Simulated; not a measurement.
**A computed series for ZnCu2SnS4: pressure series**

Start from ZnCu2SnS4 (space group I-4, No. 82; a = 5.414 Å, c = 10.822 Å).

Cell and atoms are relaxed at each pressure.

Level of theory: r2SCAN (PAW; 500 eV plane waves; scalar-relativistic without spin-orbit coupling).

```json
[
 {"pressure (GPa)": "0", "volume per atom (Å³/atom)": "19.825"},
 {"pressure (GPa)": "0.3", "volume per atom (Å³/atom)": "19.749"},
 {"pressure (GPa)": "0.7", "volume per atom (Å³/atom)": "?"},
 {"pressure (GPa)": "1.5", "volume per atom (Å³/atom)": "19.461"},
 {"pressure (GPa)": "3", "volume per atom (Å³/atom)": "19.129"},
 {"pressure (GPa)": "5", "volume per atom (Å³/atom)": "18.733"}
]
```

### Question
Fit the third-order Birch–Murnaghan form P(V) = (3B₀/2)[(V₀/V)^(7/3) − (V₀/V)^(5/3)]·[1 + (3/4)(B₀′ − 4)((V₀/V)^(2/3) − 1)] (squares taken in P) to the rows shown and predict the withheld row.

### Answer
Least squares on the printed values gives V₀ = 19.825 Å³/atom, B₀ = 77.3 GPa, B₀′ = 4.7; this predicts 19.650 Å³/atom, and the run gives 19.650 Å³/atom, in agreement.

Load acts through the strain it causes; cell and atoms are relaxed under it. Stability against distortions was not tested. Competing high-pressure phases were not computed. All final runs are without spin polarisation.
